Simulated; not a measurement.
Base system: V in the bcc (W type) structure (space group Im-3m, No. 229).

```
V
1.0
   -1.49869     1.49869     1.49869
    1.49869    -1.49869     1.49869
    1.49869     1.49869    -1.49869
V
1
Direct
  0.00000   0.00000   0.00000
```

Cartesian axes are those of the cell as printed.

Computed with PBE/PAW, without spin-orbit coupling, earlier PAW set.

Free-standing slabs (1 atom(s) a layer) normal to [110] with 15 Å of vacuum; in-plane cell held at bulk.

One change was made to it. Results:

```csv
quantity,base,after
excess energy per area of both faces (slab less bulk energy over the cell's area: twice a surface energy) (uncertain by up to 0.05 J/m²),–,4.90 J/m²
shortest interatomic distance,2.596 Å,2.398 Å
band gap,zero,zero
```

Question: Which change produced these results?
A. 3 layers
B. 5 layers
C. 4 layers
D. 2 layers

Answer: D, 2 layers. For comparison, the shortest interatomic distance in the other runs: 3 layers gives 2.526 Å; 5 layers gives 2.496 Å; 4 layers gives 2.482 Å.

Slab and bulk use different k-meshes, which limits the precision of the excess energy. Stability against distortions was not tested. Seeded moments were not kept for the base. All final runs are without spin polarisation.
